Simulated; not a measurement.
Starting structure for H2O on the 1x1 (10-10) surface of wurtzite AlN (cut with top plane Al + N), one in a 2x1 cell, started at the site 'hollow Al'.

Host crystal: wurtzite AlN, with a band gap (PBE, scalar-relativistic without spin-orbit coupling).

```yaml
crystal:
  lattice:
    - [6.26051, 0.00000, 0.00000]
    - [0.00000, 5.01816, 0.00000]
    - [0.00000, 0.00000, 28.50000]
  atoms:
    - { symbol: Al, position: [0.25000, 0.02241, 0.35083] }
    - { symbol: Al, position: [0.75000, 0.02241, 0.35083] }
    - { symbol: N, position: [0.25000, 0.37314, 0.34316] }
    - { symbol: N, position: [0.75000, 0.37314, 0.34316] }
    - { symbol: Al, position: [0.00000, 0.48987, 0.37024] }
    - { symbol: Al, position: [0.50000, 0.48987, 0.37024] }
    - { symbol: N, position: [0.00000, 0.87145, 0.37292] }
    - { symbol: N, position: [0.50000, 0.87145, 0.37292] }
    - { symbol: Al, position: [0.00000, 0.99850, 0.43815] }
    - { symbol: Al, position: [0.50000, 0.99850, 0.43815] }
    - { symbol: N, position: [0.00000, 0.37756, 0.43675] }
    - { symbol: N, position: [0.50000, 0.37756, 0.43675] }
    - { symbol: Al, position: [0.25000, 0.49439, 0.46754] }
    - { symbol: Al, position: [0.75000, 0.49439, 0.46754] }
    - { symbol: N, position: [0.25000, 0.87668, 0.46832] }
    - { symbol: N, position: [0.75000, 0.87668, 0.46832] }
    - { symbol: Al, position: [0.25000, 0.99439, 0.53246] }
    - { symbol: Al, position: [0.75000, 0.99439, 0.53246] }
    - { symbol: N, position: [0.25000, 0.37668, 0.53168] }
    - { symbol: N, position: [0.75000, 0.37668, 0.53168] }
    - { symbol: Al, position: [0.00000, 0.49850, 0.56185] }
    - { symbol: Al, position: [0.50000, 0.49850, 0.56185] }
    - { symbol: N, position: [0.00000, 0.87756, 0.56325] }
    - { symbol: N, position: [0.50000, 0.87756, 0.56325] }
    - { symbol: Al, position: [0.00000, 0.98987, 0.62976] }
    - { symbol: Al, position: [0.50000, 0.98987, 0.62976] }
    - { symbol: N, position: [0.00000, 0.37145, 0.62708] }
    - { symbol: N, position: [0.50000, 0.37145, 0.62708] }
    - { symbol: Al, position: [0.25000, 0.52241, 0.64917] }
    - { symbol: Al, position: [0.75000, 0.52241, 0.64917] }
    - { symbol: N, position: [0.25000, 0.87314, 0.65684] }
    - { symbol: N, position: [0.75000, 0.87314, 0.65684] }
    - { symbol: O, position: [0.12500, 0.12230, 0.70315] }
    - { symbol: H, position: [0.22084, 0.27574, 0.70842] }
    - { symbol: H, position: [0.22084, 0.96885, 0.70842] }
```

Computed with PBE (plane waves to 420 eV, PAW).

Model: 35-atom slab, 8.9 Å thick at the start under the adsorbate (thin: gaps and levels are the slab's own), 3x4x1 mesh, Fermi-Dirac 0.01 eV, dipole correction, 16 atoms held, the rest relaxed; no symmetry held; no spin, no spin-orbit, no U, no dispersion correction. Held atoms (counted from 1): 1, 2, 3, 4, 5, 6, 7, 8, 9, 10, 11, 12, 13, 14, 15, 16.

Task: Which atoms move most when this structure relaxes, how far, and what energy is gained?

Result: the energy falls by 5.12 eV; the adsorbate came apart. At the end it is bonded to Al + N. In PBE it is, or lies within 0.03 eV of, the lowest of the starts that converged. Moves over a fifth of the largest (Å, atoms counted from 1):

```csv
atom,Δx,Δy,Δz
O33,0.71,1.23,0.39
H34,0.32,0.99,1.02
H35,0.18,-0.09,-0.51
Al29,0.00,-0.14,0.30
```

Path of the relaxation:

```tsv
step	E − E_final (eV)
1	5.115
4	2.653
7	1.567
10	0.824
12	0.193
15	0.014
19	0.001
22	0.000
```
